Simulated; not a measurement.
A set of related cells and their density of states at the Fermi level.

Cell A: TiNi (CsCl type, Pm-3m), 2 atoms in the cell; spin state with r2SCAN: no moments, k-point mesh 16×16×16 on the run's own vectors.
```yaml
crystal:
  lattice:
    - [2.98924, 0.00000, 0.00000]
    - [0.00000, 2.98924, 0.00000]
    - [0.00000, 0.00000, 2.98924]
  atoms:
    - { symbol: Ti, position: [0.50000, 0.50000, 0.50000] }
    - { symbol: Ni, position: [0.00000, 0.00000, 0.00000] }
```

Cell B: TiNi (P-3), 18 atoms in the cell; this is a cell whose start was taken from, or built on, an entry of a structure database, and that this text hasn't matched to a measured one; spin state with r2SCAN: parallel moments, net moment 3.5 μB a cell, k-point mesh 9×8×8 on the run's own vectors.
```yaml
crystal:
  lattice:
    - [0.00000, 0.00000, 5.30727]
    - [7.22836, 0.00000, 0.00000]
    - [-3.61418, 6.25995, 0.00000]
  atoms:
    - { symbol: Ti, position: [0.00000, 0.00000, 0.00000] }
    - { symbol: Ti, position: [0.04909, 0.33333, 0.66667] }
    - { symbol: Ti, position: [0.95091, 0.66667, 0.33333] }
    - { symbol: Ti, position: [0.34827, 0.33155, 0.98562] }
    - { symbol: Ti, position: [0.65173, 0.66845, 0.01438] }
    - { symbol: Ti, position: [0.34827, 0.01438, 0.34593] }
    - { symbol: Ti, position: [0.65173, 0.98562, 0.65407] }
    - { symbol: Ti, position: [0.34827, 0.65407, 0.66845] }
    - { symbol: Ti, position: [0.65173, 0.34593, 0.33155] }
    - { symbol: Ni, position: [0.50000, 0.00000, 0.00000] }
    - { symbol: Ni, position: [0.59744, 0.33333, 0.66667] }
    - { symbol: Ni, position: [0.40256, 0.66667, 0.33333] }
    - { symbol: Ni, position: [0.86261, 0.31022, 0.97073] }
    - { symbol: Ni, position: [0.13739, 0.68978, 0.02927] }
    - { symbol: Ni, position: [0.86261, 0.02927, 0.33949] }
    - { symbol: Ni, position: [0.13739, 0.97073, 0.66051] }
    - { symbol: Ni, position: [0.86261, 0.66051, 0.68978] }
    - { symbol: Ni, position: [0.13739, 0.33949, 0.31022] }
```

Cell C: TiNi (P2₁/m), 4 atoms in the cell; this is a cell whose start was taken from, or built on, an entry of a structure database, and that this text hasn't matched to a measured one; spin state with r2SCAN: no moments, k-point mesh 18×12×10 on the run's own vectors.
```
NiTi
1.0
    2.91143     0.00000     0.07531
    0.00000     3.99073     0.00000
   -1.15503     0.00000     4.62227
Ti Ni
2 2
Direct
  0.61530   0.75000   0.78378
  0.38470   0.25000   0.21622
  0.93521   0.75000   0.32941
  0.06479   0.25000   0.67059
```

Computed with an electronic-structure code (plane waves, PAW), the program's default PAW set, cutoff 500 eV. The structures are at rest with r2SCAN. Neutral cells; Fermi-Dirac smearing of at most 0.10 eV in the solids, energies taken to zero width. Larger cells are relaxed on a coarser mesh till forces fall under 0.03 eV/Å, which some starts already meet. Cells are local rest points, mostly with their start's symmetry. No search over spin orders was made beyond those shown. A dispersion term ran beside these levels; it doesn't touch the electrons. Both spins, broadened by a Gaussian of 0.2 eV on the run's mesh.

What does r2SCAN give for the density of states at the Fermi level of each cell (states/eV per atom)?


```json
[
 {"cell": "A", "r2SCAN": "1.3"},
 {"cell": "B", "r2SCAN": "0.90"},
 {"cell": "C", "r2SCAN": "0.64"}
]
```

With r2SCAN the value is lowest for C and highest for A. Only B carries moments here, while real NiTi shows no magnetic order, so B's value reflects its spin state as well as its structure.

The program is an electronic-structure code.
